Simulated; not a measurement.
Zn interstitial in wurtzite AlN (the name describes the start): one set of geometries, relaxed with PBE, evaluated (PAW, plane waves to 420 eV, 500 eV under r2SCAN) with PBE, r2SCAN.

Cell and caveats: 96-site cell; 2×2×2 shifted k-points; start: void with 3N nearest; charged states image-corrected; corrections reach 1.3 eV, so highly charged states may be off by several tenths; relaxed from one start, so a lower configuration may exist; flagged in the runs: a host whose relaxation on this sampling wasn't shown to rest, a strain field that reaches the edge of the cell.

```csv
quantity,PBE,r2SCAN
host gap (eV),4.03,…
"ε(+2/+1) above the VBM (eV), not thermodynamic with PBE",3.08,…
"ε(+1/0) above the VBM (eV), not thermodynamic with PBE",2.49,…
largest moment on one atom at charge +1 (μB),0.09,…
neutral formation energy against hcp Zn (eV),7.86,…
```

Question: Given the lower rungs, what does r2SCAN give?

Answer: 
- host gap (eV), r2SCAN: 4.67
- ε(+2/+1) above the VBM (eV), not thermodynamic with PBE, r2SCAN: 3.34
- ε(+1/0) above the VBM (eV), not thermodynamic with PBE, r2SCAN: 2.95
- largest moment on one atom at charge +1 (μB), r2SCAN: 0.09
- neutral formation energy against hcp Zn (eV), r2SCAN: 7.98

The program is an electronic-structure code.
